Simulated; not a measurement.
A structure of (Si)2/(ZnS)16 zinc blende (110) superlattice on Si off equilibrium:

```
CELL_PARAMETERS angstrom
      3.86904     0.00000     0.00000
      0.00000     5.46735     0.00000
      0.00000     0.00000    34.62899
ATOMIC_POSITIONS crystal
  Si 0.00000 0.00000 0.00000
  Si 0.50000 0.25000 0.00000
  Si 0.50000 0.50000 0.05586
  Si 0.00000 0.75000 0.05586
  Zn 0.00000 0.00000 0.11155
  S  0.50000 0.25000 0.11155
  Zn 0.50000 0.50000 0.16707
  S  0.00000 0.75000 0.16707
  Zn 0.00000 0.00000 0.22259
  S  0.50000 0.25000 0.22259
  Zn 0.50000 0.50000 0.27811
  S  0.00000 0.75000 0.27811
  Zn 0.00000 0.00000 0.33362
  S  0.50000 0.25000 0.33362
  Zn 0.50000 0.50000 0.38914
  S  0.00000 0.75000 0.38914
  Zn 0.00000 0.00000 0.44466
  S  0.50000 0.25000 0.44466
  Zn 0.50000 0.50000 0.50017
  S  0.00000 0.75000 0.50017
  Zn 0.00000 0.00000 0.55569
  S  0.50000 0.25000 0.55569
  Zn 0.50000 0.50000 0.61121
  S  0.00000 0.75000 0.61121
  Zn 0.00000 0.00000 0.66672
  S  0.50000 0.25000 0.66672
  Zn 0.50000 0.50000 0.72224
  S  0.00000 0.75000 0.72224
  Zn 0.00000 0.00000 0.77776
  S  0.50000 0.25000 0.77776
  Zn 0.50000 0.50000 0.83328
  S  0.00000 0.75000 0.83328
  Zn 0.00000 0.00000 0.88879
  S  0.50000 0.25000 0.88879
  Zn 0.50000 0.50000 0.94431
  S  0.00000 0.75000 0.94431
```

These are PBE (plane waves to 420 eV, PAW) values and carry that method's errors. Scalar-relativistic, without spin–orbit coupling. Its k-point mesh 6×5×1, Fermi–Dirac width 0.01 eV.

Problem. What forces act on the atoms (eV/Å, in the order given), and what is the pressure?

Solution. 
```tsv
atom	Fx	Fy	Fz
Si1	0.000	-0.459	0.000
Si2	0.000	-0.392	0.084
Si3	0.000	-0.459	0.000
Si4	0.000	-0.392	-0.084
Zn5	0.000	-0.183	-0.225
S6	0.000	0.832	-0.186
Zn7	0.000	0.153	0.041
S8	0.000	0.091	0.207
Zn9	0.000	-0.028	-0.008
S10	0.000	-0.028	-0.052
Zn11	0.000	0.048	0.011
S12	0.000	-0.028	0.023
Zn13	0.000	0.021	-0.001
S14	0.000	-0.029	-0.007
Zn15	0.000	0.031	0.001
S16	0.000	-0.028	0.003
Zn17	0.000	0.027	0.000
S18	0.000	-0.028	-0.001
Zn19	0.000	0.029	0.000
S20	0.000	-0.028	0.001
Zn21	0.000	0.029	0.000
S22	0.000	-0.028	-0.001
Zn23	0.000	0.027	0.000
S24	0.000	-0.028	0.001
Zn25	0.000	0.031	-0.001
S26	0.000	-0.028	-0.003
Zn27	0.000	0.021	0.001
S28	0.000	-0.029	0.007
Zn29	0.000	0.048	-0.011
S30	0.000	-0.028	-0.023
Zn31	0.000	-0.028	0.008
S32	0.000	-0.028	0.052
Zn33	0.000	0.153	-0.041
S34	0.000	0.091	-0.207
Zn35	0.000	-0.183	0.225
S36	0.000	0.832	0.186
```

Pressure: -0.42 GPa.
